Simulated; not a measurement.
Structure of liquid or glassy (it is in mid-quench) Ca₂₄Al₂₈O₆₄ (periodic cell): The frame is taken from the quench, at a set temperature of 1812 K (mean kinetic temperature of the ramp that ends there 1878 K), run with the CHGNet potential and a short-range wall. O atoms were pushed apart under 1.9 Å during the dynamics, to hinder bonds among them. The volume is set by the preparation, not predicted. It is a model cell: composition and starting density were chosen by hand, and all elements were melted together. Levels lie close to the Fermi energy in this frame, and no moments were tried. The stretch lasted under a few ps.

```
CELL_PARAMETERS angstrom
     11.26297     0.00000     0.00000
      0.00000    11.26297     0.00000
      0.00000     0.00000    11.26297
ATOMIC_POSITIONS crystal
  Ca 0.52240 0.34960 0.44216
  Ca 0.33314 0.85589 0.36410
  Ca 0.69307 0.67885 0.93481
  Ca 0.62495 0.59352 0.26590
  Ca 0.73552 0.31346 0.88492
  Ca 0.01834 0.12661 0.72930
  Ca 0.25302 0.38646 0.85446
  Ca 0.44408 0.56568 0.61264
  Ca 0.74002 0.18893 0.56090
  Ca 0.86677 0.04947 0.06969
  Ca 0.07174 0.49267 0.08152
  Ca 0.90417 0.80035 0.28224
  Ca 0.95254 0.38962 0.59250
  Ca 0.59049 0.79238 0.49630
  Ca 0.41569 0.65123 0.08940
  Ca 0.15183 0.88058 0.62158
  Ca 0.03077 0.69473 0.48274
  Ca 0.12067 0.97223 0.19262
  Ca 0.43163 0.12361 0.25689
  Ca 0.93698 0.52670 0.82117
  Ca 0.13149 0.36058 0.28794
  Ca 0.37411 0.89936 0.02645
  Ca 0.50187 0.14804 0.97682
  Ca 0.72710 0.00596 0.29542
  Al 0.43098 0.03373 0.55248
  Al 0.83691 0.90726 0.60047
  Al 0.68162 0.47024 0.67587
  Al 0.41891 0.37223 0.14990
  Al 0.91674 0.23747 0.23372
  Al 0.77278 0.61626 0.50613
  Al 0.17651 0.21427 0.07426
  Al 0.21607 0.42686 0.53510
  Al 0.79904 0.47938 0.09495
  Al 0.53739 0.44778 0.92604
  Al 0.23237 0.13909 0.45859
  Al 0.47484 0.24203 0.70993
  Al 0.17362 0.02167 0.91931
  Al 0.57678 0.93907 0.76322
  Al 0.20369 0.71331 0.94521
  Al 0.87250 0.48215 0.33293
  Al 0.78532 0.00662 0.83030
  Al 0.61366 0.84974 0.15971
  Al 0.97551 0.82628 0.80824
  Al 0.00410 0.28317 0.90279
  Al 0.18034 0.69803 0.23600
  Al 0.88461 0.77895 0.03354
  Al 0.97224 0.05970 0.45484
  Al 0.39966 0.76765 0.77480
  Al 0.19177 0.60579 0.72125
  Al 0.68621 0.27905 0.22533
  Al 0.35632 0.54806 0.34361
  Al 0.31946 0.04364 0.74008
  O  0.51501 0.08554 0.70871
  O  0.77330 0.88031 0.11983
  O  0.16714 0.86750 0.91477
  O  0.29794 0.70457 0.67839
  O  0.79575 0.23277 0.14887
  O  0.15092 0.57546 0.87443
  O  0.60945 0.52500 0.80758
  O  0.29614 0.81178 0.19397
  O  0.40512 0.92118 0.83324
  O  0.55227 0.29500 0.13794
  O  0.51095 0.98411 0.44046
  O  0.90420 0.20483 0.38185
  O  0.89885 0.40957 0.99920
  O  0.56773 0.34124 0.61922
  O  0.16751 0.04396 0.77210
  O  0.82737 0.57381 0.65403
  O  0.38664 0.42327 0.98887
  O  0.73604 0.43583 0.24555
  O  0.61863 0.50687 0.04096
  O  0.86988 0.07002 0.59979
  O  0.93084 0.03481 0.25587
  O  0.81147 0.45083 0.46692
  O  0.89110 0.69398 0.88495
  O  0.16634 0.28092 0.46296
  O  0.35873 0.45979 0.46026
  O  0.19592 0.65659 0.08705
  O  0.64872 0.79835 0.30615
  O  0.09585 0.51733 0.48326
  O  0.89914 0.90972 0.45488
  O  0.04605 0.32111 0.75199
  O  0.77909 0.36378 0.70950
  O  0.35051 0.19512 0.75715
  O  0.54537 0.99337 0.17419
  O  0.84770 0.63350 0.09324
  O  0.60603 0.54766 0.51777
  O  0.25854 0.07522 0.31813
  O  0.27367 0.47182 0.67404
  O  0.01230 0.82591 0.12875
  O  0.94968 0.42319 0.21643
  O  0.12884 0.34028 0.99416
  O  0.84252 0.14377 0.87397
  O  0.09653 0.77951 0.34546
  O  0.04810 0.21547 0.16492
  O  0.77112 0.76143 0.55886
  O  0.05770 0.70410 0.68485
  O  0.07581 0.15528 0.94969
  O  0.10895 0.06661 0.51797
  O  0.53333 0.28984 0.86390
  O  0.40323 0.68734 0.41566
  O  0.90527 0.92866 0.89988
  O  0.38391 0.17521 0.50265
  O  0.95831 0.92262 0.69979
  O  0.34910 0.68851 0.91890
  O  0.31544 0.96093 0.60746
  O  0.63836 0.99027 0.88992
  O  0.62645 0.19109 0.36936
  O  0.45258 0.49380 0.24290
  O  0.29296 0.08010 0.02262
  O  0.54168 0.79887 0.69963
  O  0.57013 0.74249 0.05060
  O  0.28380 0.28697 0.16527
  O  0.87919 0.63304 0.37639
  O  0.73382 0.93709 0.70686
  O  0.21489 0.55297 0.25271
```

Computed with PBE, scalar-relativistic without spin-orbit coupling (plane waves to 420 eV, PAW). Sampling: one k-point at (1/4, 1/4, 1/4); Fermi-Dirac width 0.1 eV; no spin polarisation. One k-point is coarse where levels lie close to the Fermi energy, as here: forces can move by some tenths of an eV/Å on a denser mesh.

What static pressure (without the ions' kinetic part) does the frame have on this sampling and cutoff?

98.6 kbar

Give the DFT forces beside those of the CHGNet potential, and the mean absolute difference of the components.


```
atom     Fx     Fy     Fz  Fx CHGNet  Fy CHGNet  Fz CHGNet
----  -----  -----  -----  ---------  ---------  ---------
Ca1   -0.01  -0.43  -0.84       0.13      -0.33      -0.76
Ca2    0.72   1.52   1.61       0.66       1.52       1.56
Ca3   -0.40  -1.30  -2.23       0.00      -0.98      -1.84
Ca4   -0.11   1.16   0.16       0.07       0.92       0.40
Ca5    0.73  -1.37   0.12       0.52      -1.03       0.19
Ca6   -2.46  -0.36  -1.90      -2.73      -0.03      -1.64
Ca7    0.20  -0.58  -0.62       0.07      -0.75      -0.52
Ca8   -0.63   0.42  -0.22      -0.17       0.45      -0.07
Ca9   -1.34   1.69  -0.81      -1.23       1.45      -0.69
Ca10   1.05  -0.10  -1.05       0.90       0.16      -0.81
Ca11   0.56   2.40  -0.69       0.20       2.07      -0.28
Ca12  -0.99   1.06   0.12      -0.84       0.77       0.21
Ca13  -0.77   0.66  -1.25      -0.49       0.66      -1.18
Ca14  -0.96   0.52  -0.13      -0.59       0.43      -0.06
Ca15  -1.66  -2.28   0.84      -1.47      -1.96       1.08
Ca16  -1.72  -0.35   0.44      -1.75      -0.25       0.30
Ca17  -1.53  -1.61   2.88      -1.71      -1.32       2.81
Ca18  -0.31   0.00   1.20      -0.35       0.14       0.98
Ca19   0.47   0.15   1.44       0.65       0.20       1.27
Ca20   0.02   0.61  -1.61       0.14       0.38      -1.29
Ca21   1.03  -0.15   1.38       0.62      -0.04       0.91
Ca22   0.62  -0.16   0.81       0.72      -0.27       0.85
Ca23   0.22  -1.20   0.33       0.03      -1.37       0.29
Ca24  -0.36   0.78   1.86      -0.31       0.77       1.74
Al25   3.46   2.87  -0.93       3.21       2.75      -0.75
Al26   0.88  -1.15  -1.81       0.68      -0.98      -1.51
Al27   0.07   1.64  -2.13      -0.16       1.82      -2.39
Al28  -1.45   0.40  -2.37      -1.27       0.41      -2.51
Al29   2.53  -0.97   1.68       2.48      -0.87       1.72
Al30   1.15  -2.13   2.04       0.81      -2.12       1.70
Al31   0.03  -0.44  -0.55      -0.18      -0.19      -0.56
Al32  -0.07  -1.00  -1.83      -0.29      -0.93      -1.94
Al33  -0.57   0.96   0.54      -0.25       0.81       0.97
Al34  -2.55  -1.06  -0.75      -2.22      -1.36      -0.62
Al35   0.20   1.27  -0.83       0.30       1.11      -0.56
Al36   5.21   2.11  -0.82       5.17       1.82      -0.78
Al37  -1.42   1.05   2.63      -0.88       1.24       2.03
Al38  -0.67   0.19  -1.17      -0.67       0.26      -1.39
Al39  -2.86  -0.51   0.60      -2.44      -0.68       0.95
Al40  -0.89   0.40   0.94      -0.84       0.45       0.68
Al41   0.53   0.37   1.28       0.69       0.15       1.06
Al42   1.13   0.01  -0.69       1.05       0.10      -0.41
Al43   0.61  -4.18   1.15       0.46      -3.68       0.80
Al44   0.04   1.30   1.73      -0.01       1.06       1.36
Al45  -0.81   2.95  -1.67      -0.69       2.93      -1.34
Al46   2.53   1.00   0.99       1.95       0.79       0.84
Al47  -3.77   0.17  -1.73      -3.93       0.02      -1.79
Al48   0.67   0.88   1.41       0.87       0.82       1.18
Al49  -2.65   0.18  -0.11      -2.27       0.18       0.13
Al50  -5.58   1.34   3.63      -5.18       1.43       3.85
Al51  -2.31   3.74   0.14      -2.28       3.82      -0.05
Al52   1.22   0.23   1.80       1.44       0.25       1.41
O53    0.82  -2.12  -2.74       0.76      -1.85      -2.47
O54   -0.52  -0.95  -0.76      -0.59      -0.94      -0.73
O55   -0.16  -1.81   0.28      -0.22      -1.43       0.37
O56    1.15   1.32  -0.44       0.81       1.15      -0.37
O57    1.13  -2.40  -3.45       1.10      -2.33      -3.71
O58   -0.57  -0.05  -1.15      -0.56       0.11      -1.17
O59   -0.35   0.03  -0.44      -0.63       0.08      -0.33
O60    0.25   0.14  -0.86       0.23       0.33      -0.80
O61   -0.57   0.83  -0.91      -0.63       0.44      -0.74
O62    0.05  -1.90   0.23      -0.14      -1.75       0.40
O63    0.87  -2.39  -0.95       0.43      -2.37      -0.73
O64    0.15   0.57   2.87       0.11       0.60       2.93
O65    0.05  -1.18  -3.15      -0.40      -0.71      -3.03
O66   -0.79  -0.66   2.00      -0.73      -0.77       2.14
O67    2.75  -1.39  -1.37       2.75      -1.52      -1.21
O68   -0.77  -1.25   0.54      -0.81      -1.43       0.65
O69    1.89   0.88   1.67       1.90       1.03       1.58
O70   -0.34  -0.01  -0.68      -0.59      -0.12      -0.79
O71    2.33   0.28   0.84       2.33       0.17       0.74
O72    0.69   2.43  -2.01       0.67       2.50      -1.97
O73   -0.08  -0.56  -0.18      -0.09      -0.53      -0.35
O74   -0.26  -1.40   0.47      -0.20      -1.39       0.21
O75    0.45   3.50   0.73       0.60       3.24       0.39
O76    0.48   2.34   1.07       0.42       2.39       1.05
O77   -1.34  -2.24   1.97      -1.39      -2.26       2.02
O78   -1.34   0.10  -2.05      -1.22       0.29      -2.50
O79    0.00  -0.46  -0.99       0.03      -0.39      -1.08
O80    0.75  -1.93   0.77       0.96      -2.10       0.98
O81    1.05   0.91  -0.85       1.08       0.84      -0.87
O82   -0.45   0.49   1.68      -0.26       0.46       1.53
O83    2.01  -2.95   0.69       2.05      -3.14       0.79
O84   -6.02   0.11   2.11      -6.02       0.23       2.01
O85    0.14  -1.01  -1.43       0.13      -1.12      -1.54
O86   -1.26  -0.78   0.96      -1.18      -0.70       0.75
O87    2.22   1.31   0.02       2.06       1.22      -0.02
O88   -0.64  -1.28   0.20      -0.72      -1.32       0.02
O89   -1.00   0.05   0.53      -1.11       0.22       0.41
O90   -1.13  -0.81  -2.28      -0.92      -0.65      -2.42
O91    0.72  -0.91   0.96       0.73      -0.77       0.91
O92    0.48   1.83  -1.14       0.58       1.77      -1.03
O93    0.25   1.93  -0.14       0.16       1.94      -0.04
O94    2.96   0.94  -2.22       2.99       1.01      -2.20
O95    1.72  -0.42   0.47       1.66      -0.49       0.51
O96   -0.53   1.29  -0.56      -0.50       1.40      -0.75
O97    1.15  -0.09   1.18       1.18       0.07       1.49
O98    0.36  -4.13  -0.44       0.53      -4.35      -0.36
O99    0.42  -1.05   0.96       0.54      -1.02       1.06
O100   1.18   1.49  -0.87       1.18       1.60      -0.83
O101   0.19  -1.24  -0.69       0.24      -1.18      -0.61
O102  -1.03  -0.87   3.25      -0.84      -0.84       3.27
O103  -0.38   0.18   0.59      -0.34       0.34       0.54
O104   2.05  -0.57  -1.94       2.25      -0.97      -1.82
O105   2.92   2.03  -2.55       2.62       1.88      -2.79
O106   0.22  -0.34   0.08       0.05      -0.61       0.15
O107   0.40   0.97   2.85       0.35       1.07       2.92
O108   1.34   1.37  -2.27       1.44       1.64      -2.29
O109   1.18  -0.27  -1.03       1.10      -0.52      -1.21
O110  -0.98   0.58  -0.23      -1.46       0.20      -0.19
O111  -1.48  -0.95   0.43      -1.57      -1.19       0.56
O112  -0.74   2.57   2.01      -0.69       2.47       1.84
O113   1.42   0.38   0.87       1.52       0.32       0.88
O114  -1.13  -0.17  -0.66      -1.17      -0.16      -0.75
O115  -2.96  -0.07  -0.22      -2.85      -0.09      -0.16
O116   1.67  -2.93   3.31       1.63      -3.04       3.23
```
(forces in eV/Å)
Mean absolute difference 0.152 eV/Å against an r.m.s. DFT component of 1.51 eV/Å.
